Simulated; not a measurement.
**Response to strain in BeTe**

The reference is BeTe in the zinc blende structure (space group F-43m, No. 216).

```yaml
crystal:
  lattice:
    - [0.00000, 2.80217, 2.80217]
    - [2.80217, 0.00000, 2.80217]
    - [2.80217, 2.80217, 0.00000]
  atoms:
    - { symbol: Be, position: [0.00000, 0.00000, 0.00000] }
    - { symbol: Te, position: [0.25000, 0.25000, 0.25000] }
```

Cartesian axes are those of the cell as printed.

Strains are applied to the cell and any free atomic positions relax; under biaxial strain the out-of-plane vector relaxes too.

All numbers come from plane-wave PAW DFT at the PBEsol level (unnamed code 420 eV), scalar-relativistic without spin-orbit coupling.

Notes on the quantities. energy relative to the base: free energy F.

| biaxial strain, plane normal [001], relaxed out of plane (%) | energy relative to the base (meV/atom) |
|---|---|
| 0 | 0.0 |
| 0.5 | 0.4 |
| 1 | 1.4 |
| 1.5 | 3.2 |
| 2 | 5.6 |
| 2.5 | ? |
| 3 | 12.4 |

### Question
Fit ΔE = Aε² + Bε³ (ε in %) to the rows shown and predict the withheld row.

### Answer
Least squares on the printed values gives A = 1.45 and B = -0.024 meV/atom (largest residual 0.0 meV/atom); this predicts 8.7 meV/atom, and the run gives 8.7 meV/atom, in agreement.

No phonon test of stability was made.
